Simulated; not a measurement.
# CsPbBr3: response to strain

Consider CsPbBr₃ in the cubic perovskite structure (space group Pm-3m, No. 221; a = 6.0028 Å). Axes: x, y, z lie along the cube axes.

Strains are applied to the cell and any free atomic positions relax; under biaxial strain the out-of-plane vector relaxes too.

Method: PBE, without spin-orbit coupling.

Notes on the quantities. pressure: mean of the normal stresses, compression positive; energy relative to the base: free energy F.

```tsv
change	pressure	shortest interatomic distance	band gap	energy relative to the base
base	0.0 kbar	3.001 Å	1.78 eV	0 meV/atom
biaxial strain −2.50 %, plane normal [111], relaxed out of plane	3.3 kbar	2.986 Å	1.67 eV	+3.4 meV/atom
biaxial strain −2.00 %, plane normal [111], relaxed out of plane	2.7 kbar	2.988 Å	1.69 eV	+2.2 meV/atom
biaxial strain −1.50 %, plane normal [111], relaxed out of plane	2.0 kbar	2.991 Å	1.71 eV	(withheld)
biaxial strain −1.00 %, plane normal [111], relaxed out of plane	1.3 kbar	2.995 Å	1.74 eV	+0.5 meV/atom
biaxial strain −0.50 %, plane normal [111], relaxed out of plane	0.7 kbar	(withheld)	1.76 eV	+0.1 meV/atom
```

Q: Fill in the withheld entries from the trend.

A: 
- biaxial strain −1.50 %, plane normal [111], relaxed out of plane, energy relative to the base: +1.2 meV/atom
- biaxial strain −0.50 %, plane normal [111], relaxed out of plane, shortest interatomic distance: 2.998 Å

Spin-orbit coupling, missing from the scalar runs, can matter with Pb. Whether these cells are dynamically stable was not tested. Many cubic perovskites are stable only at high temperature; tilts and polar distortions were not tested. This is not the structure that CsPbBr3 has at room temperature and ambient pressure.
